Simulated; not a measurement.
All values below come from PBE (plane waves to 420 eV, PAW).

Plane-averaged electrostatic potential energy along the normal, in eV from the Fermi level, for a constructed model of the (0001) surface of hcp Co, ferromagnetic, a layer of Mo in place of the second plane (bottom of the slab: a bare face, its two planes held). The depths of the wells at the atomic planes depend on the PAW potentials, which smooth the cores; the flat levels in the vacuum don't:

| z (Å) | V (eV) |
|---|---|
| 3.83 | 5.01 |
| 4.12 | 5.01 |
| 4.42 | 5.00 |
| 4.71 | 5.00 |
| 5.01 | 4.99 |
| 5.30 | 4.96 |
| 5.59 | 4.91 |
| 5.89 | 4.80 |
| 6.18 | 4.57 |
| 6.48 | 4.07 |
| 6.77 | 3.04 |
| 7.07 | 0.84 |
| 7.36 | -5.33 |
| 7.66 | -14.51 |
| 7.95 | -20.09 |
| 8.24 | -18.69 |
| 8.54 | -11.16 |
| 8.83 | -2.97 |
| 9.13 | -1.19 |
| 9.42 | -7.00 |
| 9.72 | -15.86 |
| 10.01 | -20.49 |
| 10.31 | -17.98 |
| 10.60 | -9.83 |
| 10.89 | -2.18 |
| 11.19 | -1.37 |
| 11.48 | -7.84 |
| 11.78 | -16.56 |
| 12.07 | -20.54 |
| 12.37 | -17.32 |
| 12.66 | -8.90 |
| 12.96 | -1.92 |
| 13.25 | -2.48 |
| 13.54 | -10.12 |
| 13.84 | -18.08 |
| 14.13 | -20.32 |
| 14.43 | -15.40 |
| 14.72 | -6.58 |
| 15.02 | -1.22 |
| 15.31 | -2.59 |
| 15.61 | -10.30 |
| 15.90 | -21.93 |
| 16.19 | -29.99 |
| 16.49 | -29.91 |
| 16.78 | -21.75 |
| 17.08 | -10.22 |
| 17.37 | -3.04 |
| 17.67 | -3.60 |
| 17.96 | -11.19 |
| 18.26 | -18.55 |
| 18.55 | -19.89 |
| 18.84 | -14.17 |
| 19.14 | -5.10 |
| 19.43 | 0.85 |
| 19.73 | 2.93 |
| 20.02 | 3.88 |
| 20.32 | 4.33 |
| 20.61 | 4.54 |
| 20.91 | 4.64 |
| 21.20 | 4.69 |
| 21.49 | 4.71 |
| 21.79 | 4.72 |
| 22.08 | 4.73 |
| 22.38 | 4.73 |
| 22.67 | 4.73 |

Slab: 6 atoms, 10.4 Å thick at the start with caps and adatoms (thin: gaps and levels are the slab's own); k 17x17x1, smearing 0.1 eV, dipole-corrected; 2 atoms held, the rest relaxed; start symmetry kept, larger cells not searched; spin-polarised, started ferromagnetic but ending with the top Co layer's moment (about -0.7 μB) opposite to those of the Co layers under the Mo, about 5.6 μB a cell in all; orders that need a larger cell were not tried, no spin-orbit, no U. In PBE it lies 0.03 eV a 1x1 cell over the lowest computed structure of the same composition (a layer of Mo in place of the third plane).

The vacuum level lies 4.73 eV above the Fermi level over the top face and 5.01 eV above it under the bottom face.
